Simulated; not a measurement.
# Worked sum: formation energy of Cu_Al in Al (fcc, Fm-3m)

Subject: the formation energy of Cu_Al in Al (fcc, Fm-3m). Reaction: 19 Al (fcc) + Cu (fcc) → cell A.

A: a supercell of 20 sites of Al (fcc, Fm-3m) with Cu on an Al site (8 Al at 2.63 Å and 4 Cu at 2.86 Å); atoms over 4.5 Å from these centres sit 0.13 Å off their sites on average, so the host itself has distorted; spin state with PBE: run without spin.

The program with PAW potentials; structures come from PBE relaxations, nuclei static, no net charge. The program runs with its PAW set soft_1. Other levels take these structures. The lattices are those relaxed with PBE, so at other levels the solids can be strained, which adds to the spread. Larger cells are relaxed from a start prepared with the learned potential CHGNet till forces fall under 0.03 eV/Å, which some starts already meet. A dispersion term (D3(BJ), or D4 for r2SCAN) was computed beside these levels and is taken off wherever the name lacks it. Space groups of crystals are read within 0.01 Å. The cell is one atom wide and 20 (001) layers long, so Cu fills a whole (001) plane: this is an ordered, layered compound on the host's lattice rather than an isolated defect, and the energy is per Cu atom of that plane. The host distorts throughout a defect's cell, so the value holds the energy of that distortion too. Cell A has symmetry P4/mmm within 0.02 Å and got no random move, so less symmetric positions, which may lie lower, weren't tried.

Total energies of the cells in eV, at zero smearing width. They compare only within one column; the weights balance every element.

```tsv
cell	atoms	weight	PBE	PBE+D3(BJ)
A: Al:Cu_Al	20	+1	-16838.10154	-16844.91710
Al (fcc)	20	−19/20	-10750.08117	-10756.81295
Cu (fcc)	1	−1	-6625.18400	-6625.76003
```

PBE: (-16838.10154) − 19/20 × (-10750.08117) − (-6625.18400) = -0.340 eV.

PBE+D3(BJ): (-16844.91710) − 19/20 × (-10756.81295) − (-6625.76003) = -0.185 eV.
